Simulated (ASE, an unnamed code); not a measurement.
A thermal frame of ZrB2 (AlB2 type), cell Zr36B72, begun in the crystal structure [in the CHGNet run: it stayed crystalline; mean temperature 298 K (target 300 K); density 5.98 g/cm³], from MD with the machine-learned potential CHGNet 0.3.0 in ASE at 300 K. All values below come from r2SCAN (plane waves, PAW; the unnamed code).

```
Property                                          Result
-----------------  -------------------------------------
plane-wave cutoff                                 500 eV
k-points                      one point, (1/4, 1/4, 1/4)
Fermi-Dirac width                               0.086 eV
spin               not polarised; no spin-orbit coupling
```

A check of the k-sampling: on the last frame of the same run a denser mesh moved the PBE forces by 0.057 eV/Å rms, the static pressure by 0.01 GPa and the free energy by 1 meV/atom. CHGNet's forces on these frames are only 0.53 times the DFT ones, so the atoms are displaced more than DFT's own dynamics would at this temperature.

```yaml
crystal:
  lattice:
    - [9.57597, 0.00000, 0.00000]
    - [0.00000, 11.06247, 0.00000]
    - [0.00000, 0.00000, 10.64780]
  atoms:
    - { symbol: Zr, position: [0.99321, 0.00315, 0.98821] }
    - { symbol: B, position: [0.15231, 0.07613, 0.16548] }
    - { symbol: B, position: [0.98897, 0.16985, 0.16022] }
    - { symbol: Zr, position: [0.15028, 0.24860, 0.98915] }
    - { symbol: B, position: [0.98450, 0.34130, 0.15950] }
    - { symbol: B, position: [0.16278, 0.41609, 0.16168] }
    - { symbol: Zr, position: [0.99964, 0.98935, 0.34286] }
    - { symbol: B, position: [0.16055, 0.08965, 0.50343] }
    - { symbol: B, position: [0.97314, 0.16416, 0.49428] }
    - { symbol: Zr, position: [0.15839, 0.24720, 0.32784] }
    - { symbol: B, position: [0.97885, 0.33269, 0.50301] }
    - { symbol: B, position: [0.15409, 0.40490, 0.48530] }
    - { symbol: Zr, position: [0.99242, 0.00845, 0.66633] }
    - { symbol: B, position: [0.16178, 0.08997, 0.82166] }
    - { symbol: B, position: [0.99139, 0.16796, 0.82857] }
    - { symbol: Zr, position: [0.16025, 0.26232, 0.65394] }
    - { symbol: B, position: [0.98723, 0.34231, 0.82312] }
    - { symbol: B, position: [0.15954, 0.42482, 0.82886] }
    - { symbol: Zr, position: [0.99474, 0.50708, 0.99550] }
    - { symbol: B, position: [0.16926, 0.58928, 0.16461] }
    - { symbol: B, position: [0.99534, 0.66326, 0.16517] }
    - { symbol: Zr, position: [0.15554, 0.75677, 0.99982] }
    - { symbol: B, position: [0.98530, 0.83510, 0.15739] }
    - { symbol: B, position: [0.15834, 0.91381, 0.15656] }
    - { symbol: Zr, position: [0.99789, 0.49770, 0.32019] }
    - { symbol: B, position: [0.14838, 0.58868, 0.49086] }
    - { symbol: B, position: [0.97969, 0.67438, 0.50449] }
    - { symbol: Zr, position: [0.15623, 0.74237, 0.34301] }
    - { symbol: B, position: [0.99144, 0.82860, 0.49609] }
    - { symbol: B, position: [0.15597, 0.91761, 0.49702] }
    - { symbol: Zr, position: [0.98535, 0.50022, 0.65942] }
    - { symbol: B, position: [0.16667, 0.58421, 0.82031] }
    - { symbol: B, position: [0.99264, 0.66073, 0.82279] }
    - { symbol: Zr, position: [0.14742, 0.75316, 0.67064] }
    - { symbol: B, position: [0.98174, 0.83981, 0.82653] }
    - { symbol: B, position: [0.16120, 0.92316, 0.83851] }
    - { symbol: Zr, position: [0.32257, 0.00912, 0.99225] }
    - { symbol: B, position: [0.48941, 0.09790, 0.16081] }
    - { symbol: B, position: [0.32002, 0.17165, 0.15577] }
    - { symbol: Zr, position: [0.48840, 0.26035, 0.99534] }
    - { symbol: B, position: [0.31985, 0.34306, 0.15727] }
    - { symbol: B, position: [0.48353, 0.41160, 0.15785] }
    - { symbol: Zr, position: [0.32186, 0.99970, 0.32754] }
    - { symbol: B, position: [0.49949, 0.07975, 0.49182] }
    - { symbol: B, position: [0.33025, 0.15833, 0.49260] }
    - { symbol: Zr, position: [0.48870, 0.24868, 0.31935] }
    - { symbol: B, position: [0.32173, 0.32607, 0.49057] }
    - { symbol: B, position: [0.48776, 0.41979, 0.49496] }
    - { symbol: Zr, position: [0.32592, 0.00594, 0.66277] }
    - { symbol: B, position: [0.49232, 0.08621, 0.82183] }
    - { symbol: B, position: [0.32279, 0.17010, 0.82234] }
    - { symbol: Zr, position: [0.49569, 0.25392, 0.66204] }
    - { symbol: B, position: [0.31634, 0.34085, 0.81138] }
    - { symbol: B, position: [0.48981, 0.42237, 0.83008] }
    - { symbol: Zr, position: [0.31575, 0.50486, 0.98603] }
    - { symbol: B, position: [0.49008, 0.58698, 0.15097] }
    - { symbol: B, position: [0.32854, 0.67210, 0.16231] }
    - { symbol: Zr, position: [0.49410, 0.75915, 0.99916] }
    - { symbol: B, position: [0.31957, 0.83068, 0.16601] }
    - { symbol: B, position: [0.48503, 0.92738, 0.15541] }
    - { symbol: Zr, position: [0.32614, 0.49455, 0.33068] }
    - { symbol: B, position: [0.49376, 0.58073, 0.48658] }
    - { symbol: B, position: [0.31730, 0.66948, 0.49998] }
    - { symbol: Zr, position: [0.50299, 0.75291, 0.32364] }
    - { symbol: B, position: [0.33498, 0.82760, 0.50620] }
    - { symbol: B, position: [0.50255, 0.90983, 0.49751] }
    - { symbol: Zr, position: [0.32022, 0.50019, 0.64760] }
    - { symbol: B, position: [0.48110, 0.58227, 0.83594] }
    - { symbol: B, position: [0.32452, 0.67462, 0.83358] }
    - { symbol: Zr, position: [0.48652, 0.75044, 0.66113] }
    - { symbol: B, position: [0.32553, 0.84273, 0.83411] }
    - { symbol: B, position: [0.49436, 0.92260, 0.84223] }
    - { symbol: Zr, position: [0.65717, 0.01750, 0.99927] }
    - { symbol: B, position: [0.83283, 0.08891, 0.17769] }
    - { symbol: B, position: [0.66339, 0.17463, 0.16189] }
    - { symbol: Zr, position: [0.82670, 0.25583, 0.99431] }
    - { symbol: B, position: [0.65168, 0.34373, 0.16329] }
    - { symbol: B, position: [0.81249, 0.43040, 0.15910] }
    - { symbol: Zr, position: [0.65473, 0.99806, 0.32405] }
    - { symbol: B, position: [0.82732, 0.08091, 0.50226] }
    - { symbol: B, position: [0.66157, 0.16098, 0.49501] }
    - { symbol: Zr, position: [0.82754, 0.25483, 0.33158] }
    - { symbol: B, position: [0.65280, 0.32250, 0.50143] }
    - { symbol: B, position: [0.82147, 0.41485, 0.49848] }
    - { symbol: Zr, position: [0.65532, 0.99187, 0.66304] }
    - { symbol: B, position: [0.81922, 0.09086, 0.82439] }
    - { symbol: B, position: [0.65084, 0.17633, 0.83204] }
    - { symbol: Zr, position: [0.82115, 0.25039, 0.66958] }
    - { symbol: B, position: [0.65921, 0.34385, 0.83120] }
    - { symbol: B, position: [0.83334, 0.42360, 0.83879] }
    - { symbol: Zr, position: [0.65298, 0.50708, 0.00092] }
    - { symbol: B, position: [0.81555, 0.58314, 0.15881] }
    - { symbol: B, position: [0.64853, 0.67099, 0.15528] }
    - { symbol: Zr, position: [0.81823, 0.75917, 0.99664] }
    - { symbol: B, position: [0.65663, 0.84090, 0.16280] }
    - { symbol: B, position: [0.81949, 0.91520, 0.16898] }
    - { symbol: Zr, position: [0.65962, 0.50211, 0.33378] }
    - { symbol: B, position: [0.81932, 0.58665, 0.48986] }
    - { symbol: B, position: [0.65756, 0.67106, 0.49985] }
    - { symbol: Zr, position: [0.82458, 0.74682, 0.32136] }
    - { symbol: B, position: [0.65832, 0.83250, 0.48707] }
    - { symbol: B, position: [0.82012, 0.91079, 0.49093] }
    - { symbol: Zr, position: [0.65571, 0.50161, 0.67266] }
    - { symbol: B, position: [0.82933, 0.58722, 0.83463] }
    - { symbol: B, position: [0.66165, 0.66831, 0.83093] }
    - { symbol: Zr, position: [0.82523, 0.75909, 0.66722] }
    - { symbol: B, position: [0.66120, 0.84170, 0.83122] }
    - { symbol: B, position: [0.81964, 0.92526, 0.83913] }
```

Q: Give the forces on atoms 1, 4, 13, 19, 24, 32, 44, 49, 63, 66, 83, 86, 89, 91, 99, 100 (eV/Å), the static pressure (no kinetic part).

A: 
```csv
atom,Fx Fy Fz
Zr1,-0.703 0.304 1.482
Zr4,1.048 1.197 0.684
Zr13,-0.279 -1.158 -0.447
Zr19,-0.423 -0.572 0.248
B24,-0.476 0.422 1.005
B32,-1.570 0.826 0.637
B44,-0.864 -0.065 0.252
Zr49,0.071 -1.093 -0.143
B63,0.896 -0.576 -0.393
B66,-1.570 0.971 -0.338
B83,0.502 1.725 -0.823
B86,0.226 -0.389 0.920
B89,-0.490 -0.754 0.239
Zr91,0.370 -0.533 -1.732
B99,0.029 -0.896 -0.567
Zr100,0.037 0.345 0.891
```
- static pressure (no kinetic part): -1.44 GPa
